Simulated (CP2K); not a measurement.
Input and output of a self-consistent single point for ZnS (R3m, 2 atoms in the cell) (CP2K).

Computed with PBE, GPW, DZVP-MOLOPT-SR-GTH basis, GTH-PBE potentials (GTH_POTENTIALS) (CP2K).

The change in words: lattice scaled by 0.98; KPOINTS/SCHEME: MONKHORST-PACK 4 4 4 → MONKHORST-PACK 5 5 5; GAMMA_CENTERED: T → default. Reference geometry:
```yaml
crystal:
  lattice:
    - [3.84457, 0.00000, 0.00000]
    - [1.92229, 3.32950, 0.00000]
    - [1.92229, 1.10983, 3.13908]
  atoms:
    - { symbol: Zn, position: [0.00531, 0.00531, 0.00531] }
    - { symbol: S, position: [0.25000, 0.25000, 0.25000] }
```

Reference input (self-consistent single point, DFT PBE, GPW, DZVP-MOLOPT-SR-GTH basis, GTH-PBE potentials (GTH_POTENTIALS)): CUTOFF = 600 Ry; REL_CUTOFF = 60 Ry; SMEAR/METHOD = FERMI_DIRAC; ELECTRONIC_TEMPERATURE = 232.09 K; KPOINTS/SCHEME = MONKHORST-PACK 4 4 4; GAMMA_CENTERED = T; XC_FUNCTIONAL = PBE; Zn/BASIS_SET = DZVP-MOLOPT-SR-GTH; Zn/POTENTIAL = GTH-PBE-q12; S/BASIS_SET = DZVP-MOLOPT-SR-GTH; S/POTENTIAL = GTH-PBE-q6; METHOD = GPW. This run's input differs from it in these lines:

```diff
@@ -39,4 +39,3 @@
     &KPOINTS
-      SCHEME MONKHORST-PACK 4 4 4
-      GAMMA_CENTERED T
+      SCHEME MONKHORST-PACK 5 5 5
     &END KPOINTS
@@ -63,5 +62,5 @@
     &CELL
-      A 3.84457500 0.00000000 0.00000000
-      B 1.92228700 3.32950000 0.00000000
-      C 1.92228700 1.10983300 3.13908200
+      A 3.76768300 0.00000000 0.00000000
+      B 1.88384100 3.26290900 0.00000000
+      C 1.88384100 1.08763600 3.07630000
       PERIODIC XYZ
@@ -69,4 +68,4 @@
     &COORD
-      Zn       0.04082169     0.02356842     0.01666539
-      S        1.92228725     1.10983325     0.78477050
+      Zn       0.04000525     0.02309704     0.01633208
+      S        1.88384125     1.08763625     0.76907500
     &END COORD
```

Output (repeated stretches shortened):

```
 SCF WAVEFUNCTION OPTIMIZATION

  Step     Update method      Time    Convergence         Total energy    Change
     1 NoMix/Diag. 0.30E+00      -     1.63725962       -70.8966552442 -7.09E+01
     2 Broy./Diag. 0.30E+00      -     0.07510369       -70.7357815802  1.61E-01
     3 Broy./Diag. 0.30E+00      -     0.05084884       -70.7399134325 -4.13E-03
     4 Broy./Diag. 0.30E+00      -     0.00733512       -70.7927014952 -5.28E-02
     5 Broy./Diag. 0.30E+00      -     0.00454910       -70.8105660580 -1.79E-02
     6 Broy./Diag. 0.30E+00      -     0.00082997       -70.8018067456  8.76E-03
     7 Broy./Diag. 0.30E+00      -     0.00011133       -70.7964698830  5.34E-03
     8 Broy./Diag. 0.30E+00      -     0.00011912       -70.7963605477  1.09E-04
     9 Broy./Diag. 0.30E+00      -     0.00000229       -70.7966615957 -3.01E-04
    10 Broy./Diag. 0.30E+00      -     0.00000174       -70.7966744546 -1.29E-05
    11 Broy./Diag. 0.30E+00      -     0.00000032       -70.7966713175  3.14E-06
  *** SCF run converged in    11 steps ***

  Overlap energy of the core charge distribution:               0.00000000324472
  Self energy of the core charge distribution:               -103.82984772853666
  Core Hamiltonian energy:                                     30.94623007086653
  Hartree energy:                                              13.39918146088201
  Exchange-correlation energy:                                -11.31223512394533
  Electronic entropic energy:                                  -0.00000000000000
  Fermi energy:                                                 0.15700638471819

  Total energy:                                               -70.79667131748874
  Total energy (extrapolated to T->0):                        -70.79667131748874

   [... lines left out ...]

 STRESS| Analytical stress tensor [bar]
 STRESS|                        x                   y                   z
 STRESS|      x        6.79862245841E+04   1.18284963444E+04   8.36405678424E+03
 STRESS|      y        1.18284963444E+04   5.43282347101E+04   4.82893027634E+03
 STRESS|      z        8.36405678424E+03   4.82893027634E+03   5.09135372303E+04
 STRESS| 1/3 Trace                                             5.77426655082E+04
```

The run converged in 11 iterations. Against the reference run the free energy rises by 5.1 meV/atom, the pressure goes from 0.90 to 5.77 GPa, the largest force goes from 0.329 to 0.391 eV/Å and the gap on the mesh goes from 1.974 to 2.252 eV. The k-mesh changed together with the lattice, and total energies on such coarse meshes still shift with the mesh, so the energy difference isn't the cost of the compression alone.

The starting cell has typed, rounded lattice constants, without a prior relaxation at this level. Its lattice was rescaled by up to half a per cent. One atom was moved a little off its site on purpose. For this run, on top of that: lattice scaled by 0.98. Values carry the incompleteness of an atom-centred basis. With a pressure of about 6 GPa the cell is away from its equilibrium volume at this level.

Cost on one core of a shared machine: roughly 40 s.
